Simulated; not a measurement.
# Energy of CsCl-type CaO (model structure) less that of rock-salt CaO, by level of theory

No measured value is used here.

```tsv
level (code)	value (meV/atom)
LDA	445
PBE	491
PBEsol	?
r²SCAN	477
```

Problem. Complete the blanks.

Solution. 
- PBEsol, value (meV/atom): 461

Each level is taken at its own relaxed cell. The program's density-functional and Hartree–Fock values are scalar-relativistic unless marked +SOC, with PAW data made under PBE.

A model structure was made by putting elements into a prototype or built by hand; it is no filed structure, need not be a known phase, and can be a saddle point held by its symmetry.
